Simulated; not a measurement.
The starting structures come from a database of crystals and need not be the phases stable at ambient conditions.

 Where the default PAW files enter, the runs use the earlier of the program's two default sets.

**Evanescent states of BaO2 (I4/mmm, not sure to be the ambient phase, 3 atoms a cell, 16.9 Å³ an atom, -4 GPa at this level) along the normal of (110)**

Method: PBEsol (plane waves, PAW).

The gap is the functional's own. No spin-orbit coupling. Mid-gap values are interpolated on the energy grid.

Energies count from the valence-band top; κ is the least over a 8×8 mesh across the current.

```json
[
 {"E (eV)": "0.06", "κ (1/Å)": "0.267", "where": "Γ"},
 {"E (eV)": "0.17", "κ (1/Å)": "0.308", "where": "Γ"},
 {"E (eV)": "0.28", "κ (1/Å)": "0.338", "where": "Γ"},
 {"E (eV)": "0.39", "κ (1/Å)": "0.355", "where": "off Γ"},
 {"E (eV)": "0.49", "κ (1/Å)": "0.368", "where": "off Γ"},
 {"E (eV)": "0.60", "κ (1/Å)": "0.372", "where": "Γ"},
 {"E (eV)": "0.71", "κ (1/Å)": "0.372", "where": "Γ"},
 {"E (eV)": "0.82", "κ (1/Å)": "0.371", "where": "Γ"},
 {"E (eV)": "0.94", "κ (1/Å)": "0.362", "where": "off Γ"},
 {"E (eV)": "1.04", "κ (1/Å)": "0.347", "where": "off Γ"},
 {"E (eV)": "1.16", "κ (1/Å)": "0.330", "where": "off Γ"},
 {"E (eV)": "1.26", "κ (1/Å)": "0.313", "where": "off Γ"},
 {"E (eV)": "1.38", "κ (1/Å)": "0.294", "where": "off Γ"},
 {"E (eV)": "1.49", "κ (1/Å)": "0.273", "where": "off Γ"},
 {"E (eV)": "1.59", "κ (1/Å)": "0.251", "where": "off Γ"},
 {"E (eV)": "1.71", "κ (1/Å)": "0.226", "where": "off Γ"},
 {"E (eV)": "1.81", "κ (1/Å)": "0.197", "where": "off Γ"},
 {"E (eV)": "1.93", "κ (1/Å)": "0.163", "where": "off Γ"},
 {"E (eV)": "2.04", "κ (1/Å)": "0.119", "where": "off Γ"},
 {"E (eV)": "2.15", "κ (1/Å)": "0.037", "where": "off Γ"}
]
```

**Question.** How thick must the barrier be to attenuate the transmission by 10^8 when the electrodes' Fermi level lies at 0.60 eV, and what attenuation does that film give at 1.93 eV?

**Answer.** d = 8 ln 10 / (2 × 0.372) = 24.8 Å. At 1.93 eV it gives 8 × 0.163/0.372 = 3.5 decades.
